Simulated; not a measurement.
## F on the 1x1 (111) surface of fcc Au (the real clean face reconstructs), one in a 2x2 cell, started at the site 'hollow Au-Au-Au over Au at depth 4.8 Å'

All values below come from PBE (plane waves to 420 eV, PAW).

Set-up: 17 atoms, 7.2 Å thick at the start under the adsorbate (thin: gaps and levels are the slab's own); mesh 6x6x1; 0.1 eV smearing; dipole correction on; 8 atoms held, the rest relaxed; start symmetry kept, larger cells not searched; no spin, no spin-orbit, no U, no dispersion correction. At the end it is bonded to 3 Au. In PBE it is, or lies within 0.03 eV of, the lowest of the starts that converged.

```yaml
adsorption energy against ½ F2(g): -1.65 eV
work_function_of_the_top_face: 6.40 eV
change_of_the_work_function: 1.28 eV
change_of_the_step_from_the_bottom_to_the_top_vacuum_level_against_the_clean_slab: 1.23 eV
energy_released_by_relaxation: 2.19 eV
height of the binding atom over the mean of the host atoms within 0.3 Å of the top one: 1.663 Å
nearest_host_atoms_of_the_binding_atom: Au at 2.40 Å, Au at 2.40 Å, Au at 2.40 Å
largest_move_of_a_host_atom: 0.08 Å
cost: about 11 core-minutes (a rough figure)
```

A negative adsorption energy means that the adsorbate is more stable on the surface than in its reference.
